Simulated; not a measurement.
Formation energy of the bound charge states of H interstitial started on C in metastable 2H silicon carbide (start: bound to C, open side; 96-site cell, 2×2×2 shifted sampling) against the Fermi level, Si-rich (Δμ(H) = -0.22 eV, bounded by CH4 molecule; only phases computed here count, gases as isolated molecules at 0 K). All values below come from PBE, PAW (plane waves to 420 eV).

After relaxation H is bound to C (1.12 Å) only at q = +1. At q = 0 and −1 it has left C and sits nearest to three Si atoms (1.92 and 1.78 Å away), so the lines belong to different sites.

Set-up: 96-site cell; 2×2×2 shifted k-points; host gap 2.31 eV; charged states image-corrected; energies good to tenths of an eV; flagged in the runs: a host whose relaxation on this sampling wasn't shown to rest.

```json
[
 {"E_F − E_VBM (eV)": "0.00", "q = +1": "1.41", "q = 0": "3.03", "q = −1": "3.75"},
 {"E_F − E_VBM (eV)": "0.29", "q = +1": "1.70", "q = 0": "3.03", "q = −1": "3.46"},
 {"E_F − E_VBM (eV)": "0.58", "q = +1": "1.99", "q = 0": "3.03", "q = −1": "3.17"},
 {"E_F − E_VBM (eV)": "0.87", "q = +1": "2.28", "q = 0": "3.03", "q = −1": "2.89"},
 {"E_F − E_VBM (eV)": "1.15", "q = +1": "2.57", "q = 0": "3.03", "q = −1": "2.60"},
 {"E_F − E_VBM (eV)": "1.44", "q = +1": "2.86", "q = 0": "3.03", "q = −1": "2.31"},
 {"E_F − E_VBM (eV)": "1.73", "q = +1": "3.14", "q = 0": "3.03", "q = −1": "2.02"},
 {"E_F − E_VBM (eV)": "2.02", "q = +1": "3.43", "q = 0": "3.03", "q = −1": "1.73"},
 {"E_F − E_VBM (eV)": "2.31", "q = +1": "3.72", "q = 0": "3.03", "q = −1": "1.44"}
]
```

Crossings of the lowest lines: (+1/−1) at 1.17 eV.
